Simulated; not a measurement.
# SiC: response to strain

Start from SiC in the zinc blende structure (space group F-43m, No. 216; a = 4.380 Å). Axes: x, y, z lie along the cube axes.

Strains are applied to the cell and any free atomic positions relax; under biaxial strain the out-of-plane vector relaxes too.

Level of theory: PBE, PAW, 420 eV (no spin-orbit coupling).

Candidates:
(a) isotropic strain +5.41 %
(b) biaxial strain +0.61 %, plane normal [001], relaxed out of plane
(c) isotropic strain −4.37 %

Base values:

The smallest direct gap is 4.53 eV.

Q: Order them by smallest direct gap, highest first.

A: (c) isotropic strain −4.37 % (4.66 eV), (b) biaxial strain +0.61 %, plane normal [001], relaxed out of plane (4.51 eV), (a) isotropic strain +5.41 % (4.23 eV)

Stability against distortions was not tested.
